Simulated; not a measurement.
**A computed series for AlP: thickness series**

The reference is AlP in the zinc blende structure (space group F-43m, No. 216; a = 5.4786 Å). Axes: x, y, z lie along the cube axes.

Free-standing slabs (2 atom(s) a layer) normal to [110] with 15 Å of vacuum; in-plane cell held at bulk.

All numbers come from r2SCAN, scalar-relativistic without spin-orbit coupling.

Question: Only one of these has a direct gap. Which?
A) 2 layers
B) 4 layers
C) 3 layers
D) 1 layer

Answer: D, 1 layer. Computed: 4 layers: indirect, Γ → k = (0.444, 0, 0) in the run's primitive reciprocal basis; 3 layers: indirect, Z → X; 2 layers: indirect, Z–U (30 % along) → X; 1 layer: direct at U

No phonon test of stability was made. k-point labels follow each cell's own Brillouin zone.
